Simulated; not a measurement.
We consider CsCl-type AlPd (cell taken from a computed entry), described by LDA (PAW).

The input as run:

Input:
```yaml
crystal:
  lattice:
    - [2.995602873, 0.0, 0.0]
    - [0.0, 2.995602873, 0.0]
    - [0.0, 0.0, 2.995602873]
  atoms:
    - { symbol: Al, position: [0.0, 0.0, 0.0] }
    - { symbol: Pd, position: [0.5, 0.5, 0.5] }
basis:
  ecutwfc: 520
  ecutrho_ratio: 4
  xc_grid: 2
kpoints:
  mp_grid: { grid: [18, 18, 18] }
hamiltonian:
  xc: lda
  dispersion: none
  pseudopotentials: { paw: { folder: ./paw }, kind: paw }
scf:
  occupations: { method: fermi_dirac, width: 0.05 }
output:
  forces: true
  stress: true
  eigenvalues: true
relax:
  f_tol: 0.004
  escape_saddle: false
  max_steps: 80
```

From the output:

```
WARN output.stress: scf.convergence.dr2_threshold = 1e-7 eV (the SCF's general default) is looser than the 2e-10 eV advised for a printed stress (1e-10 eV for …
Relaxation: its limit of steps is 80 (relax.max_steps)
Crystal: 2 atoms, lattice volume = 26.881 Å³
Basis set: ecut = 520 eV, 739 PW (Γ), exchange–correlation on 48×48×48 points (8 copies of the dense FFT grid, shifted against one another)
Bands: 15, of which v1, the nominal top of the filled ones, is band 11 counted from 1 (10 counted from 0)
Symmetry: 48 space group operations
Space group: Pm-3m (ITA 221), of the structure as read, at distance tolerance 3.0e-5 Å
k-points: 220 of 5832
Initial density: superposition of atomic densities (chi_scale 0.1, normalization cell, long waves kept (reshape's long-wave potential 0.00 eV rms))
Functional: x = slater, c = lda
SCF iter   1: F=—  HF=-7362.595312 eV  |F-HF|=—  |Δ(HF+E_count)|=         —  Δρ=2.13e-1  dr2=1.58e1
SCF iter   2: F=—  HF=-7360.695587 eV  |F-HF|=—  |Δ(HF+E_count)|=    1.90e0  Δρ=1.29e-1  dr2=6.22e0
  ...
SCF iter   6: F=—  HF=-7359.344500 eV  |F-HF|=—  |Δ(HF+E_count)|=   7.92e-6  Δρ=2.22e-5  dr2=1.08e-7
SCF iter   7: F=-7359.344500 eV  HF=-7359.344500 eV  |F-HF|=5.28e-11  |Δ(HF+E_count)|=   4.37e-8  Δρ=5.79e-7  dr2=7.40e-11
SCF 1 converged in 7 iterations: F = -7359.344500 eV  dr2 = 7.40e-11
relax step   1: F+E_penalty+E_count = -7359.34449961 eV  Δ(F+E_penalty+E_count) = +0.000e0 eV  max|allowed force component| = 5.078e-30 eV/Å  Δτ_max = 0.0000 Å  (7 SCF iters, accepted)
SCF converged after 7 iterations
Free energy (F): -7359.344500 eV
Internal energy: -7359.339673 eV  (E = F + TS)
E sigma→0 (E₀):  -7359.342086 eV
Fermi energy:    16.501447 eV
--- Forces (eV/Å), atoms counted from 1 ---
  atom   1  Al    -0.00000000     0.00000000    -0.00000000
  atom   2  Pd     0.00000000    -0.00000000    -0.00000000
--- Stress (GPa, compression-positive) ---
        3.869993      -0.000000       0.000000
       -0.000000       3.869993       0.000000
        0.000000       0.000000       3.869993
  P = ⅓ Tr σ = 3.8700 GPa (38.700 kbar)
```

The cell is one volume of an energy–volume scan, off the minimum.

The PAW data were made under PBE.

Note: the relaxation could not lower the start's symmetry, so the cell can be a saddle point above a distorted one.

The program is a first-principles code.
